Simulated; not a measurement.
# Ga(P,Sb) alloys, zinc blende start, 32-atom cells

Cells and atoms relaxed. Order is of the mixed sites (0 random, negative unlike neighbours favoured); cells of high symmetry are ordered arrangements. Sheared cells and those that changed their type are left out. Enthalpies are against end members in the zinc blende type.

All values below come from PBE (plane waves to 420 eV, PAW). No spin–orbit coupling; with elements this heavy it can move edges by tenths of an eV.

| site fractions | space group | order in the first shell | volume (Å³/atom) | mixing enthalpy (meV a site of the first mixed sublattice) | PBE gap (eV) |
|---|---|---|---|---|---|
| (1) P 0.812, Sb 0.188 | C2 | -0.09 | 22.36 | 75 | 0.75 |
| (2) P 0.812, Sb 0.188 | C2 | -0.09 | 22.36 | 75 | 0.75 |
| (3) P 0.938, Sb 0.062 | I-43m | -0.07 | 21.35 | 29 | 1.25 |
| (4) P 0.938, Sb 0.062 | I-43m | -0.07 | 21.35 | 29 | 1.25 |
